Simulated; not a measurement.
A relaxation of the atoms of CaPdF₆ (R-3, lowered to R3 at the start by the displaced Ca atom; 8 atoms in the cell) with the program.

Computed with LDA (PW92), default PAW files made with PBE (plane waves).

The change in words: one atom moved by 0.15 angstrom; relax: default → atoms; relax.f_tol: default → 0.001 eV/Å. Reference geometry:
```
CaPdF6
1.0
    2.57822     1.48853     4.90647
   -2.57822     1.48853     4.90647
    0.00000    -2.97707     4.90647
Ca Pd F
1 1 6
Direct
  0.50000   0.50000   0.50000
  0.00000   0.00000   0.00000
  0.38449   0.06381   0.78174
  0.61551   0.93619   0.21826
  0.78174   0.38449   0.06381
  0.21826   0.61551   0.93619
  0.06381   0.78174   0.38449
  0.93619   0.21826   0.61551
```

Reference input (self-consistent single point, DFT, LDA (PW92), plane waves, default PAW files made with PBE): basis.ecutwfc = 30.9 Ry; kpoints.mp_grid.grid = 6 6 6; hamiltonian.xc = lda; hamiltonian.pseudopotentials = {kind: paw} (the program's default PAW files); scf.occupations.method = fixed. This run's input differs from it in these lines:

```diff
@@ -6,3 +6,3 @@
   atoms:
-    - { symbol: Ca, position: [0.50000000, 0.50000000, 0.50000000] }
+    - { symbol: Ca, position: [0.51019100, 0.51019100, 0.51019100] }
     - { symbol: Pd, position: [0.00000000, 0.00000000, 0.00000000] }
@@ -23,2 +23,4 @@
   occupations: { method: fixed }
+relax:
+  f_tol: 0.001
 output:
```

The program printed (abridged):

```
   [... SCF lines of the steps left out ...]
relax step   1: F+E_penalty+E_count = -13381.23631851 eV  Δ(F+E_penalty+E_count) = +0.000e0 eV  max|allowed force component| = 8.905e-1 eV/Å  Δτ_max = 0.0000 Å  (8 SCF iters, dr2 threshold 1.00e-7 eV, accepted)
relax step   2: F+E_penalty+E_count = -13381.33649936 eV  Δ(F+E_penalty+E_count) = -1.002e-1 eV  max|allowed force component| = 5.023e-1 eV/Å  Δτ_max = 0.0568 Å  (7 SCF iters, dr2 threshold 4.96e-5 eV, accepted)
relax step   3: F+E_penalty+E_count = -13381.37853392 eV  Δ(F+E_penalty+E_count) = -4.203e-2 eV  max|allowed force component| = 1.526e-1 eV/Å  Δτ_max = 0.0809 Å  (7 SCF iters, dr2 threshold 1.58e-5 eV, accepted)
relax step   4: F+E_penalty+E_count = -13381.37977220 eV  Δ(F+E_penalty+E_count) = -1.238e-3 eV  max|allowed force component| = 1.715e-2 eV/Å  Δτ_max = 0.0105 Å  (5 SCF iters, dr2 threshold 2.15e-6 eV, accepted)
relax step   5: F+E_penalty+E_count = -13381.37983458 eV  Δ(F+E_penalty+E_count) = -6.238e-5 eV  max|allowed force component| = 4.542e-3 eV/Å  Δτ_max = 0.0013 Å  (5 SCF iters, dr2 threshold 1.84e-8 eV, accepted)
relax step   6: F+E_penalty+E_count = -13381.37983590 eV  Δ(F+E_penalty+E_count) = -1.315e-6 eV  max|allowed force component| = 9.891e-5 eV/Å  Δτ_max = 0.0005 Å  (5 SCF iters, accepted)
the relaxation is at rest under the 3 symmetry operations that the run kept from its start: a minimum is not shown …
Stability not checked: this state was not tested for a lower state beside it, because too few of the mixer's solves of this state at the end of the SCF gave a …
Free energy (F): -13381.379836 eV
Internal energy: -13381.379836 eV  (E = F + TS)
E sigma→0 (E₀):  -13381.379836 eV
Fermi energy:    2.464693 eV
--- Forces (eV/Å), atoms counted from 1 ---
  atom   1  Ca     0.00000000     0.00000000    -0.00005021
  atom   2  Pd    -0.00000000     0.00000000    -0.00010222
   [... lines left out ...]
    - { symbol: F, position: [0.7766765348126825, 0.3693927832557392, 0.08610569413842373] }
    - { symbol: F, position: [0.22587034861187616, 0.6331551250667647, 0.9164422636260747] }
    - { symbol: F, position: [0.08610569413842367, 0.7766765348126825, 0.3693927832557392] }
    - { symbol: F, position: [0.9164422636260746, 0.22587034861187627, 0.6331551250667647] }
```

The run converged. 

Summary of the result:
```
Quantity                                                   Value
------------------------------------------------  --------------
Free energy E − TS (on the zero of these files)   -13381.3798 eV
Top of the valence band (on the code's own zero)         2.46 eV
Gap on the k-point mesh                                  2.21 eV
Pressure                                               -1.65 GPa
Relaxation steps                                               6
```

The starting cell comes from a database of computed structures (which also holds hypothetical and non-ambient phases and stackings), without a prior relaxation at this level. Its lattice was rescaled by up to half a per cent. For this run, on top of that: one atom moved by 0.15 angstrom. The relaxation keeps the symmetry of its start, so its end need not be a minimum. The program's pressure includes its estimate of the finite-basis (Pulay) stress. Without the estimate this run gives -2.58 GPa.

Cost on one core of a shared machine: roughly 90 s.

Keys are those of the program.
